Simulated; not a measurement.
## Cr2GaC under a change: pressure 0.7 GPa

Consider Cr2GaC (space group P6_3/mmc, No. 194; a = 2.832 Å, c = 12.383 Å; non-magnetic; a cell from a computed database, its experimental status unchecked).

Now apply this change: a hydrostatic pressure of 0.7 GPa.

The values are results of PBEsol, spin-orbit coupling left out, not measurements. Γ-centred 19×19×4 mesh, Fermi–Dirac width 0.05 eV.

The volume per atom drops by 0.04 Å³, from 10.75 Å³ to 10.71 Å³ and the lattice parameter a shrinks by 0.004 Å (2.832 Å → 2.828 Å). The c/a ratio hardly moves (4.373 against 4.375) and the shortest interatomic distance is nearly the same (1.944 Å against 1.943 Å). The enthalpy H = E + PV relative to the base's energy amounts to +0.05 eV/atom and the band gap is still zero.

Final structure:

```
Cr2GaC
1.0
    2.82799     0.00000     0.00000
   -1.41400     2.44911     0.00000
    0.00000     0.00000    12.37131
Cr Ga C
4 2 2
Direct
  0.33333   0.66667   0.08512
  0.66667   0.33333   0.91488
  0.66667   0.33333   0.58512
  0.33333   0.66667   0.41488
  0.33333   0.66667   0.75000
  0.66667   0.33333   0.25000
  0.00000   0.00000   0.50000
  0.00000   0.00000   0.00000
```

Cost of the whole job for the changed cell (relaxation, final SCF and bands): roughly 2.9 core-minutes.

Load acts through the strain it causes; cell and atoms are relaxed under it. Stability against distortions was not tested. Seeded moments were not kept for the base. All final runs are without spin polarisation. Cr2GaC has a high density of states at the Fermi level and may be magnetic at this level.
